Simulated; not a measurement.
# NiTe2: thickness series

The reference is NiTe₂ in the CdI2 type structure (space group P-3m1, No. 164; non-magnetic; layered, stacked along the Cartesian z axis).

```
NiTe2
1.0
    3.84914     0.00000     0.00000
   -1.92457     3.33345     0.00000
    0.00000     0.00000     5.28214
Ni Te
1 2
Direct
  0.00000   0.00000   0.00000
  0.33333   0.66667   0.24644
  0.66667   0.33333   0.75356
```

Free-standing slabs (3 atom(s) a layer) normal to the stacking axis with 15 Å of vacuum; in-plane cell relaxed.

The values are results of Kohn–Sham DFT with the r2SCAN+rVV10 functional, run with PAW and 500 eV plane waves, no SOC, not measurements.

Notes on the quantities. excess energy per area of both faces: slab less bulk energy over the cell's area: twice a surface energy; uncertain by up to 0.1 J/m².

| variant | excess energy per area of both faces | thickness between the outermost nuclei | in-plane lattice parameter a | shortest interatomic distance |
|---|---|---|---|---|
| base | – | – | 3.849 Å | 2.575 Å |
| 1 layer | 0.61 J/m² | 2.75 Å | 3.727 Å | 2.554 Å |
| 2 layers | 0.6 J/m² | … | … | … |
| 3 layers | 0.6 J/m² | 13.26 Å | 3.820 Å | 2.559 Å |

Problem. What belongs in the blanks?

Solution. 
- 2 layers, thickness between the outermost nuclei: 8.08 Å
- 2 layers, in-plane lattice parameter a: 3.796 Å
- 2 layers, shortest interatomic distance: 2.551 Å

The excess energy carries the mismatch between the slab's and the bulk's meshes. Stability against distortions was not tested. Starting moments died away, wholly or in part, for the base; another magnetic solution may exist. All final runs are without spin polarisation.
